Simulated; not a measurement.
The reference is InP in the zinc blende structure (space group F-43m, No. 216; a = 5.8784 Å). Axes: x, y, z lie along the cube axes.

Calculations: PBEsol, no SOC.

The change: uniaxial strain ε_zz = +0.50 %, all other strain components held at zero; the atoms relax in the strained cell.

Predict the stress tensor and what it implies for the stiffness.

Stress of the strained cell less that of the base (GPa, compression positive):
```
  -0.26    0.00    0.00
   0.00   -0.26    0.00
   0.00    0.00   -0.47
```

Then −Δσ_ii/ε with ε = 0.0050 gives relaxed-ion elastic constants: C33 ≈ 94 GPa, C13 ≈ 52 GPa and C23 ≈ 52 GPa.

No phonon test of stability was made.
